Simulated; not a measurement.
Step by step: formation energy of Ta2SnN (P6₃/mmc) from the elements

Subject: the formation energy of Ta2SnN (P6₃/mmc) from the elements. Reaction: Sn (white tin) + 2 Ta (bcc) + 1/2 N2 (gas) → Ta2SnN (P6₃/mmc). A negative value means that the right-hand side lies lower. The value is per atom of the solid.

Ta2SnN (P6₃/mmc), 8 atoms in the cell; this is a structure built by hand that this text hasn't matched to a measured one. Conventional cell: a = 3.272 Å, b = 3.272 Å, c = 13.570 Å, α = 90.00°, β = 90.00°, γ = 120.00°.

Setting: static, neutral cells (PAW) whose structures rest at the PBE level. The program runs with its default PAW set. Other levels take these structures. The lattices are those relaxed with PBE, so at other levels the solids can be strained, which adds to the spread. A dispersion term (D3(BJ), or D4 for r2SCAN) was computed beside these levels and is taken off wherever the name lacks it. The runs are scalar-relativistic, without spin-orbit coupling.

Total energies of the cells in eV, at zero smearing width. They compare only within one column; the weights balance every element.

```
cell              atoms  weight           PBE    PBE+D3(BJ)
----------------  -----  ------  ------------  ------------
Ta2SnN (P6₃/mmc)      8      +1  -52548.38255  -52552.36027
Sn (white tin)        2      −1  -12048.34329  -12049.08740
Ta (bcc)              1      −4   -9932.25093   -9932.90260
N2 (gas)              2      −1    -768.02626    -768.03814
```

PBE: (-52548.38255) − (-12048.34329) − 4 × (-9932.25093) − (-768.02626) = -3.009 eV; dividing by 8 atoms gives -0.38 eV/atom.

PBE+D3(BJ): (-52552.36027) − (-12049.08740) − 4 × (-9932.90260) − (-768.03814) = -3.624 eV; dividing by 8 atoms gives -0.45 eV/atom.

What follows from the PBE value: A formula unit of Ta2SnN has 4 atoms, so it forms with -0.3762 × 4 = -1.505 eV, or -145.2 kJ/mol at 96.485 kJ/mol per eV.
